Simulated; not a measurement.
A 73-atom cell of As interstitial in NbAs (I4_1md), charge 0, off equilibrium (a step of a relaxation). All values below come from PBE, PAW (plane waves to 420 eV). 4×4×3 shifted k-points, no spin polarisation. The relaxation began from host sites. No random moves were made, so the site's symmetry is held. Other starts of this defect can end lower.

```
73
Lattice="10.422 0.000 0.000 0.000 10.422 0.000 0.000 0.000 11.750" Properties=species:S:1:pos:R:3 pbc="T T T"
Nb    -0.074    -0.122     5.936
Nb     0.009     1.736     8.816
Nb     1.707     0.044     2.901
Nb     1.667     1.726    11.622
As    -0.036    -0.034    10.763
As    -0.019     1.743     1.923
As     1.717    -0.034     7.877
As     1.338     1.746     5.101
Nb    -0.077     3.589     5.944
Nb     0.007     5.233     8.811
Nb     1.738     3.414     2.931
Nb     1.743     5.193    11.742
As    -0.028     3.500    10.764
As     0.016     5.191     1.971
As     1.736     3.496     7.864
As     1.749     5.197     4.901
Nb     0.024     6.941     5.859
Nb    -0.001     8.647     8.815
Nb     1.741     6.947     2.927
Nb     1.732     8.689    11.743
As     0.008     6.936    10.800
As    -0.009     8.675     1.964
As     1.749     6.944     7.841
As     1.746     8.687     4.902
Nb     3.474     0.019     5.918
Nb     3.474     1.726     8.764
Nb     5.241     0.044     2.901
Nb     5.280     1.726    11.622
As     3.474    -0.013    10.742
As     3.474     1.788     1.587
As     5.231    -0.034     7.877
As     5.610     1.746     5.101
Nb     3.474     3.408     5.872
Nb     3.474     5.223     8.810
Nb     5.210     3.414     2.931
Nb     5.204     5.193    11.742
As     3.474     3.466    10.736
As     3.474     5.202     1.982
As     5.212     3.496     7.864
As     5.199     5.197     4.901
Nb     3.474     6.939     5.856
Nb     3.474     8.659     8.811
Nb     5.207     6.947     2.927
Nb     5.216     8.689    11.743
As     3.474     6.943    10.795
As     3.474     8.687     1.963
As     5.199     6.944     7.841
As     5.201     8.687     4.902
Nb     7.022    -0.122     5.936
Nb     6.939     1.736     8.816
Nb     8.685     0.000     2.930
Nb     8.685     1.736    11.706
As     6.983    -0.034    10.763
As     6.967     1.743     1.923
As     8.685    -0.020     7.931
As     8.685     1.734     4.949
Nb     7.025     3.589     5.944
Nb     6.941     5.233     8.811
Nb     8.685     3.469     2.938
Nb     8.685     5.216    11.761
As     6.975     3.500    10.764
As     6.932     5.191     1.971
As     8.685     3.485     7.933
As     8.685     5.260     4.871
Nb     6.923     6.941     5.859
Nb     6.949     8.647     8.815
Nb     8.685     6.927     2.882
Nb     8.685     8.659    11.748
As     6.940     6.936    10.800
As     6.957     8.675     1.964
As     8.685     6.938     7.824
As     8.685     8.622     4.863
As     3.474     1.623     3.971
```

### Question
Which atoms (counted from 1) feel the largest forces, and how much energy is released by the end of this relaxation?

### Answer

```json
[
 {"atom": "As73", "Fx": "0.00", "Fy": "0.63", "Fz": "0.09", "size (eV/Å)": "0.64"},
 {"atom": "As30", "Fx": "0.00", "Fy": "-0.08", "Fz": "-0.33", "size (eV/Å)": "0.34"},
 {"atom": "As32", "Fx": "0.22", "Fy": "-0.12", "Fz": "0.09", "size (eV/Å)": "0.27"},
 {"atom": "As8", "Fx": "-0.22", "Fy": "-0.12", "Fz": "0.09", "size (eV/Å)": "0.27"},
 {"atom": "Nb27", "Fx": "0.04", "Fy": "-0.21", "Fz": "-0.04", "size (eV/Å)": "0.22"},
 {"atom": "Nb3", "Fx": "-0.04", "Fy": "-0.21", "Fz": "-0.04", "size (eV/Å)": "0.22"}
]
```
Relaxation lowers the energy by 0.057 eV.
